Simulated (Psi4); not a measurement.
Psi4 1.11, TPSS/def2-svp: B(F)2(Cl)(NH3) (FB(F)Cl.N), 8 atoms. The geometry is a generated start, not checked to be a minimum at this level.

- task: energy
- method: tpss
- basis: def2-svp
- memory: 3 GB
- maxiter: 100
- keys of the molecule block: symmetry c1
- scf_type: df (default)
- diis_max_vecs: 10 (default)
- e_convergence: 1e-06 (default)
- d_convergence: 1e-06 (default)
- dft_radial_points: 75 (default)
- dft_spherical_points: 302 (default)
- basis functions: 89
- grid points: 171612

```xyz
8

B     -0.4585     0.3577     0.5896
F     -0.3014     1.6911     0.4448
F      0.0084    -0.0967     1.7755
Cl    -2.1096    -0.2716     0.1335
N      0.5679    -0.3205    -0.5675
H      0.6232    -1.3231    -0.4041
H      1.4906     0.1051    -0.4808
H      0.1793    -0.1419    -1.4910
```

With the defaults (diis = true, scf_initial_accelerator = adiis, damping_percentage = 0, diis_start = 1, guess = auto, which took SAD, level_shift = 0, level_shift_cutoff = 0.01) it converges in 9 SCF iterations. One run each on 2 threads, with these changes:
- scf_initial_accelerator = none
- damping_percentage = 60
- level_shift = 0.1, level_shift_cutoff = 0.001
- guess = core
- diis = false, scf_initial_accelerator = none, damping_percentage = 60
- guess = sadno
- level_shift = 0.5, level_shift_cutoff = 0.001
- diis_start = 4
- guess = gwh

### Question
Which runs fail or end elsewhere than the default run?

### Answer
No convergence: diis = false, scf_initial_accelerator = none, damping_percentage = 60 (the run ends without SCF convergence in 100 iterations). The rest reach the solution of the defaults.

| setting | SCF iterations | end |
|---|---|---|
| level_shift = 0.5, level_shift_cutoff = 0.001 | 8 | same solution |
| the defaults | 9 | same solution |
| scf_initial_accelerator = none | 9 | same solution |
| level_shift = 0.1, level_shift_cutoff = 0.001 | 9 | same solution |
| guess = sadno | 10 | same solution |
| guess = gwh | 11 | same solution |
| guess = core | 12 | same solution |
| diis_start = 4 | 15 | same solution |
| damping_percentage = 60 | 70 | same solution |
| diis = false, scf_initial_accelerator = none, damping_percentage = 60 | 100 | no convergence |
